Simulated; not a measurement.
## Unnamed-code run on TlInSe2 (I4/mcm, 8 atoms in the cell): self-consistent single point

Computed with PBEsol, PAW files made with PBE (plane waves; the unnamed code).

Input as run:

Unnamed-code input:
```yaml
crystal:
  lattice:
    - [-4.099871, 4.099871, 3.477394]
    - [4.099871, -4.099871, 3.477394]
    - [4.099871, 4.099871, -3.477394]
  atoms:
    - { symbol: Tl, position: [0.750000, 0.750000, 0.000000] }
    - { symbol: Tl, position: [0.250000, 0.250000, 0.000000] }
    - { symbol: In, position: [0.250000, 0.750000, 0.500000] }
    - { symbol: In, position: [0.750000, 0.250000, 0.500000] }
    - { symbol: Se, position: [0.670680, 0.829320, 0.500000] }
    - { symbol: Se, position: [0.329320, 0.170680, 0.500000] }
    - { symbol: Se, position: [0.829320, 0.329320, 0.158640] }
    - { symbol: Se, position: [0.170680, 0.670680, 0.841360] }
kpoints:
  mp_grid: { grid: [3, 3, 3] }
hamiltonian:
  xc: pbesol
  pseudopotentials: { paw: { folder: ./paw }, kind: paw }
scf:
  occupations: { method: fermi_dirac, width: 0.0015 Ry }
output:
  forces: true
  eigenvalues: true
  stress: true
```

Output, abridged:

```
WARN basis.ecutwfc = 420 eV, the default
WARN dft: RAYON_NUM_THREADS=1 ignored (pool sized by the plan → 1); use --threads N
Pseudopotentials: kind: paw
Pseudopotential: Tl, paw, valence charge 13
Pseudopotential: In, paw, valence charge 13
Pseudopotential: Se, paw, valence charge 16
Crystal: 8 atoms, lattice volume = 233.805 Å³
Basis set: ecut = 420 eV, 4591 PW (Γ), exchange–correlation on 96×96×96 points (8 copies of the dense FFT grid, shifted against one another)
Bands: 70, of which v1, the nominal top of the filled ones, is band 58 counted from 1 (57 counted from 0)
Symmetry: 16 space group operations
Space group: I4/mcm (ITA 140), of the structure as read, at distance tolerance 6.2e-5 Å
k-points: 6 of 27
PAW frozen core: Tl, regenerated for the run's functional, and the local potential with it
PAW frozen core: In, regenerated for the run's functional, and the local potential with it
PAW frozen core: Se, regenerated for the run's functional, and the local potential with it
Initial density: superposition of atomic densities (chi_scale 0.1, normalization cell, long waves kept (reshape's long-wave potential 0.04 eV rms))
Initial wavefunctions: pseudopotential atomic-orbital guess
Eigensolver: davidson
Functional: x = pbesol(κ = 0.804, μ = 0.12345679012345678), c = pbesol(β = 0.046)
SCF iter   1: F=—  HF=-55348.848503 eV  |F-HF|=—  |Δ(HF+E_count)|=         —  Δρ=3.74e-2  dr2=4.83e0  ethr=3.10e-3  ⟨swp⟩=6.0  Hψ=1533  notcnv=0
all-band conjugate gradients solve this SCF's bands
preconditioner: auto → Resta (q_TF=auto, 2.427 Å⁻¹)
SCF iter   2: F=—  HF=-55347.314141 eV  |F-HF|=—  |Δ(HF+E_count)|=    1.53e0  Δρ=1.63e-2  dr2=6.90e-1  ethr=3.10e-3  ⟨swp⟩=3.0  Hψ=691  notcnv=0  defer=37
SCF iter   3: F=—  HF=-55347.016292 eV  |F-HF|=—  |Δ(HF+E_count)|=   2.98e-1  Δρ=5.80e-3  dr2=7.63e-2  ethr=5.94e-4  ⟨swp⟩=3.0  Hψ=948  notcnv=0  defer=37
SCF iter   4: F=—  HF=-55346.988187 eV  |F-HF|=—  |Δ(HF+E_count)|=   2.81e-2  Δρ=1.41e-3  dr2=8.45e-3  ethr=6.58e-5  ⟨swp⟩=3.0  Hψ=784  notcnv=0  defer=37
SCF iter   5: F=—  HF=-55346.987210 eV  |F-HF|=—  |Δ(HF+E_count)|=   9.77e-4  Δρ=5.08e-4  dr2=7.35e-4  ethr=7.28e-6  ⟨swp⟩=2.2  Hψ=583  notcnv=0  defer=37
SCF iter   6: F=—  HF=-55346.987380 eV  |F-HF|=—  |Δ(HF+E_count)|=   1.70e-4  Δρ=1.16e-4  dr2=4.56e-5  ethr=6.33e-7  ⟨swp⟩=2.0  Hψ=550  notcnv=0  defer=37
SCF iter   7: F=—  HF=-55346.987332 eV  |F-HF|=—  |Δ(HF+E_count)|=   4.89e-5  Δρ=3.58e-5  dr2=2.92e-6  ethr=3.93e-8  ⟨swp⟩=2.0  Hψ=681  notcnv=0  defer=37
SCF iter   8: F=—  HF=-55346.987333 eV  |F-HF|=—  |Δ(HF+E_count)|=   1.23e-6  Δρ=1.02e-5  dr2=2.74e-7  ethr=2.52e-9  ⟨swp⟩=2.0  Hψ=662  notcnv=0  defer=37
SCF iter   9: F=-55346.987333 eV  HF=-55346.987333 eV  |F-HF|=8.09e-9  |Δ(HF+E_count)|=   1.25e-7  Δρ=1.76e-6  dr2=6.97e-9  ethr=8.62e-11  ⟨swp⟩=10.7  Hψ=2126  notcnv=0
SCF 1 converged in 9 iterations: F = -55346.987333 eV  dr2 = 6.97e-9
SCF converged after 9 iterations
Free energy (F): -55346.987333 eV
Harris-Foulkes:  -55346.987333 eV  (|F-HF|=8.09e-9)
Internal energy: -55346.987333 eV  (E = F + TS)
E sigma→0 (E₀):  -55346.987333 eV
Fermi energy:    7.512411 eV
--- Per-component energies (eV) ---
  E_band       = -1738.472562
  E_kinetic    = 1407.263485
  E_local      = -15455.148425  (includes V_loc(G=0)·N_el)
  E_nonlocal   = -116.505065
  E_hartree    = 7502.107311
  E_xc         = -988.446391
  E_vxc        = -784.091688  (∫ρ·V_xc dr)
  E_paw        = -36697.327089  (= ΣΔE_a)
  E_vpaw       = -1794.204270  (= ΣTr[D̂ρ^β])
  E_aug_tail   = -0.001296  (compensation charges beyond the density's cutoff)
  E_ewald      = -11003.512142
  E_core_change = 4.582280  (= ΣΔE_core)
  E_smearing   = -0.000000  (= −TS)
  E_closure    = 0.000000  (closes the sum)
  Σ components = -55346.987333   (vs F -55346.987333, Δ=0.00e0)
--- Forces (eV/Å), atoms counted from 1 ---
  atom   1  Tl    -0.00000000     0.00000000     0.00000000
  atom   2  Tl     0.00000000    -0.00000000     0.00000000
  atom   3  In     0.00000000     0.00000000     0.00000000
  atom   4  In    -0.00000000     0.00000000     0.00000000
  atom   5  Se     0.00247977    -0.00247977    -0.00000000
  atom   6  Se    -0.00247977     0.00247977     0.00000000
  atom   7  Se     0.00247977     0.00247977     0.00000000
  atom   8  Se    -0.00247977    -0.00247977    -0.00000000
  max |Σ_I F_I| component: 1.30e-18 eV/Å
--- Stress (GPa, compression-positive) ---
       -1.695779       0.000000       0.000000
        0.000000      -1.695779      -0.000000
        0.000000       0.000000      -2.148134
  P = ⅓ Tr σ = -1.8466 GPa (-18.466 kbar)
  The stress holds the Pulay correction. Without it, at fixed plane waves, as pw.x and ABINIT print it: P = -1.8591 GPa
--- Band table (eV; the first three rows and the last of 6) ---
  k-point 0: bands = ["-40.0057", "-40.0057", "-40.0056", "-40.0055", "-40.0035", "-40.0035", "-40.0033", "-40.0033", "-39.9412", "-39.9411", "-39.9411", "-39.9411", "-39.9186", "-39.9186", "-39.9186", "-39.9185", "-39.9060", "-39.9060", "-39.9058", [...]
  k-point 1: bands = ["-40.0057", "-40.0057", "-40.0056", "-40.0055", "-40.0035", "-40.0035", "-40.0034", "-40.0033", "-39.9412", "-39.9411", "-39.9411", "-39.9411", "-39.9186", "-39.9186", "-39.9186", "-39.9186", "-39.9060", "-39.9059", "-39.9059", [...]
  k-point 2: bands = ["-40.0057", "-40.0056", "-40.0056", "-40.0056", "-40.0035", "-40.0035", "-40.0033", "-40.0033", "-39.9412", "-39.9411", "-39.9411", "-39.9411", "-39.9186", "-39.9186", "-39.9186", "-39.9185", "-39.9060", "-39.9060", "-39.9059", [...]
  k-point 5: bands = ["-40.0057", "-40.0056", "-40.0055", "-40.0055", "-40.0035", "-40.0035", "-40.0034", "-40.0034", "-39.9412", "-39.9412", "-39.9411", "-39.9411", "-39.9186", "-39.9186", "-39.9186", "-39.9186", "-39.9060", "-39.9059", "-39.9059", [...]
```

The run converged in 9 iterations.

The starting cell comes from a database of computed structures (which also holds hypothetical and non-ambient phases and stackings), without a prior relaxation at this level. Its lattice was rescaled by a random factor within 2.5 % of one. Spin-orbit coupling is off. The unnamed code's pressure includes its estimate of the finite-basis (Pulay) stress. Another mesh or the band path of this cell gives a smaller gap than the 3×3×3 mesh used here, so a gap read from this run's bands is not converged in the mesh.
